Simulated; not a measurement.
Consider KNbO₃ in the cubic perovskite structure (space group Pm-3m, No. 221; a = 3.9865 Å).

The values are results of PBEsol/PAW, no spin-orbit coupling, not measurements.

Base values:

Gap between the host's bands: 1.53 eV
Gap character: indirect, R → Γ

Perturbation: electron doping at 3.0×10^21 cm⁻³ (0.190 per cell), with a uniform compensating background at fixed cell and a 300 K Fermi–Dirac width.

How does this affect the gap between the host's bands, Fermi level from band edge and gap character?

The gap between the host's bands increases by 0.17 eV to 1.70 eV; the Fermi level relative to the doped band's edge (positive inside the band; to 0.05 eV) is +0.35 eV; the gap character stays indirect, R → Γ.

Carriers are added with a uniform compensating background; total energy and stress of such cells depend on the potential's zero and are not compared; many-body gap narrowing is missing at this level. Stability against distortions was not tested. Many cubic perovskites are stable only at high temperature; tilts and polar distortions were not tested. This is not the structure that KNbO3 has at room temperature and ambient pressure.
